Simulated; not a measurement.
**Step by step: energy of one form of P over another**

Consider the energy of one form of P over another. The value is E(A) − E(B), in meV per atom.

A: P (diamond, Fd-3m), 2 atoms in the cell; this is a structure built by hand that this text hasn't matched to a measured one.
```
CELL_PARAMETERS angstrom
      0.00000     2.68616     2.68616
      2.68616     0.00000     2.68616
      2.68616     2.68616     0.00000
ATOMIC_POSITIONS crystal
  P  0.00000 0.00000 0.00000
  P  0.25000 0.25000 0.25000
```

B: P (black phosphorus, Cmce), 4 atoms in the cell. Conventional cell: a = 3.323 Å, b = 10.195 Å, c = 4.158 Å, α = 90.00°, β = 90.00°, γ = 90.00°.

Method: PAW, neutral cells at 0 K with nuclei at rest, on structures from PBE+D3(BJ). The program runs with its PAW set soft_1. Other levels take these structures. The lattices are those relaxed with PBE+D3(BJ), so at other levels the solids can be strained, which adds to the spread. The D3(BJ) dispersion term was computed beside PBE and is taken off here; LDA was run without one. Space groups of crystals are read within 0.01 Å. No phonons were computed, so the higher form may be unstable once its symmetry is let go.

Total energies of the cells in eV, at zero smearing width. They compare only within one column; the weights balance every element.

| cell | atoms | weight | PBE | LDA |
|---|---|---|---|---|
| A: P (diamond) | 2 | +2 | -1510.25821 | -1450.87493 |
| B: P (black phosphorus) | 4 | −1 | -3022.56216 | -2903.82978 |

PBE: 2 × (-1510.25821) − (-3022.56216) = 2.046 eV; dividing by 4 atoms gives 511 meV/atom.

LDA: 2 × (-1450.87493) − (-2903.82978) = 2.080 eV; dividing by 4 atoms gives 520 meV/atom.

What follows from the PBE value: Against the thermal energy at 300 K, k_BT = 25.9 meV, the difference of 511.4 meV per atom is 20 k_BT. To turn the order at 1000 K, where k_BT = 86.2 meV, the higher one would need 5.9 k_B per atom more entropy.
